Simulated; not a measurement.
The reference is CdGa$_{2}$Se$_{4}$ (space group I-4, No. 82; a = 5.726 Å, c = 10.781 Å). Axes: x, y, z lie along a, b, c of the conventional cell.

Level of theory: PBEsol (PAW; 420 eV plane waves; no spin-orbit coupling).

The change: the cell is scaled by 0.9700 in all directions, atoms relaxed at fixed cell.

Q: Predict the stress tensor and what it implies for the stiffness.

A: Stress of the strained cell less that of the base (GPa, compression positive):
```
   4.15    0.00    0.00
   0.00    4.15    0.00
   0.00    0.00    4.44
```

Then B = −ΔP/(ΔV/V₀) with ΔV/V₀ = -0.0873 gives secant stiffness values (nonlinear terms included at this strain): B (at held cell shape, above the free-shape value) ≈ 49 GPa.

As a check, the harmonic strain energy −½ V₀ Δσ:ε is 30 meV/atom; the computed energy rise is 27 meV/atom.

No phonon test of stability was made.
